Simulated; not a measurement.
W2C, response to strain

Start from W2C (space group P-3m1, No. 164; a = 3.034 Å, c = 4.658 Å; relaxed with 0.1 eV smearing). Axes: x lies along a and z along c of the hexagonal cell.

Strains are applied to the cell and any free atomic positions relax; under biaxial strain the out-of-plane vector relaxes too.

Method: PBE-D3(BJ), PAW, cutoff 420 eV, spin-orbit coupling left out.

Notes on the quantities. pressure: mean of the normal stresses, compression positive.

| variant | volume per atom | pressure | space group |
|---|---|---|---|
| base | 12.38 Å³ | 0.0 GPa | P-3m1 (No. 164) |
| biaxial strain −2.22 %, plane normal [001], relaxed out of plane | 12.12 Å³ | 6.3 GPa | P-3m1 (No. 164) |
| biaxial strain −1.39 %, plane normal [001], relaxed out of plane | 12.21 Å³ | 3.9 GPa | P-3m1 (No. 164) |
| biaxial strain −0.85 %, plane normal [001], relaxed out of plane | 12.28 Å³ | 2.4 GPa | P-3m1 (No. 164) |
| biaxial strain +0.90 %, plane normal [001], relaxed out of plane | 12.50 Å³ | -2.6 GPa | P-3m1 (No. 164) |
| biaxial strain +4.83 %, plane normal [001], relaxed out of plane | 13.08 Å³ | -13.9 GPa | P-3m1 (No. 164) |
| uniaxial strain ε_xx = −0.88 % | 12.27 Å³ | 2.9 GPa | C2/m (No. 12) |
| uniaxial strain ε_xx = +4.12 % | 12.89 Å³ | -11.5 GPa | C2/m (No. 12) |
| uniaxial strain ε_yy = −1.29 % | 12.22 Å³ | 4.3 GPa | C2/m (No. 12) |
| uniaxial strain ε_zz = +2.82 % | 12.73 Å³ | -9.4 GPa | P-3m1 (No. 164) |

Whether these cells are dynamically stable was not tested. The final runs are not spin-polarised.
